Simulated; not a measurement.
## Point defect Cl interstitial in fcc Ag

Calculation: PBE, PAW (plane waves to 420 eV). Details: 32-site cell; 6×6×6 shifted k-points; start: void with 6Ag nearest; not converged in cell size; the relaxation kept the symmetry of the starting site.

Neighbours after relaxation, in Å: of the Cl atom: Ag 2.50, Ag 2.50, Ag 2.50, Ag 2.50, Ag 2.50, Ag 2.50.

Formation energies E_f are those of the neutral cell. Chemical conditions: impurity bounded by its compound with the host (Δμ(Cl) = -0.90 eV, bounded by rock-salt AgCl; only phases computed here count, gases as isolated molecules at 0 K). Reference phases: Cl: Cl2 molecule in a box.

The name describes the start; the neighbours show where the atoms ended.

| charge | moment (μB) | point group | largest move off a lattice site (Å) | E_f, impurity bounded by its compound with the host (eV) |
|---|---|---|---|---|
| 0 | not spin-polarised | Oh | 0.43 | 3.34 |

Point groups are those of the whole cell at tolerances of 0.03 and 0.1 Å ("near" where only the looser one holds); none is given for unsettled states.

Only this one site and start is shown, so a lower-lying site or an off-centre position isn't ruled out.
